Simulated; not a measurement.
# NaF: thickness series

The reference is NaF in the rock salt structure (space group Fm-3m, No. 225; a = 4.702 Å). Axes: x, y, z lie along the cube axes.

Free-standing slabs (2 atom(s) a layer) normal to the z axis with 15 Å of vacuum; in-plane cell held at bulk.

Method: plane-wave PAW DFT at the PBE level (unnamed code 420 eV), no spin-orbit coupling.

Computed cases, in order: 1 layer; 2 layers; 3 layers; 4 layers; 5 layers; 6 layers; 7 layers.

**Question.** Between which two neighbouring cases does the gap turn between direct and indirect?

**Answer.** Between 1 layer (5.15 eV, indirect, M → Γ) and 2 layers (5.49 eV, direct at Γ). The whole series: 1 layer: 5.15 eV, indirect, M → Γ; 2 layers: 5.49 eV, direct at Γ; 3 layers: 5.57 eV, direct at Γ; 4 layers: 5.62 eV, direct at Γ; 5 layers: 5.65 eV, direct at Γ; 6 layers: 5.67 eV, direct at Γ; 7 layers: 5.68 eV, direct at Γ.

No phonon test of stability was made. Labels are those of the standard path for the cell's own space group.
